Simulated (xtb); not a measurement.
xtb 6.7.1, GFN1-xTB: W(NtBu)(S)(F)2 (CC(C)(C)[N]=[W]([F])([F])=[S]), 18 atoms. The geometry is a generated start, not checked to be a minimum at this level.

```json
{
 "method": "GFN1-xTB",
 "--acc": "1 (default)",
 "--etemp (K)": "300 (default)",
 "detailed input (--input)": "none: ANC optimiser, Lindh (1995) Hessian, microcycle=20, maxdispl=1.0, hlow=0.01 (default)",
 "basis_functions": "66",
 "valence_electrons": "56"
}
```

```xyz
18

W     -0.5329     0.4870     2.4604
N     -0.7189     0.3252     0.7029
C     -0.1003    -0.0344    -0.5231
C     -1.0427     0.0875    -1.7269
C      1.1130     0.8997    -0.6955
C      0.3668    -1.4946    -0.3494
H     -0.5290    -0.2122    -2.6357
H     -1.9128    -0.5481    -1.5854
H     -1.3775     1.1161    -1.8324
H      1.6505     0.6719    -1.6118
H      0.7680     1.9332    -0.7275
H      1.7778     0.7809     0.1634
H      0.8836    -1.8457    -1.2388
H      1.0336    -1.5509     0.5195
H     -0.4997    -2.1299    -0.1650
S      1.5567     0.1700     2.9776
F     -0.9563     2.2461     2.9589
F     -1.4800    -0.9017     3.3087
```

Charge 0 and multiplicity 1 are set for this test and not shown to be the ground state.

The structure is relaxed from this start with --opt LEVEL for the levels crude, sloppy, loose, lax, normal, tight, vtight, extreme, once each. Up to the end of the extreme run atoms move by at most 0.41 Å along an axis.

Question: Choose the cheapest level whose final energy lies within 20 meV of that of extreme.

Answer: sloppy: 10 cycles against 30, ending 3.2 meV above.

| level | cycles | energy above the extreme run (meV) | gradient norm (eV/Å) |
|---|---|---|---|
| crude | 6 | 26 | 0.48 |
| sloppy | 10 | 3.2 | 0.13 |
| loose | 11 | 2.0 | 0.067 |
| lax | 13 | 0.61 | 0.049 |
| normal | 16 | 0.084 | 0.051 |
| tight | 18 | 0.018 | 0.0098 |
| vtight | 19 | 0.015 | 0.0043 |
| extreme | 30 | — | 0.0012 |
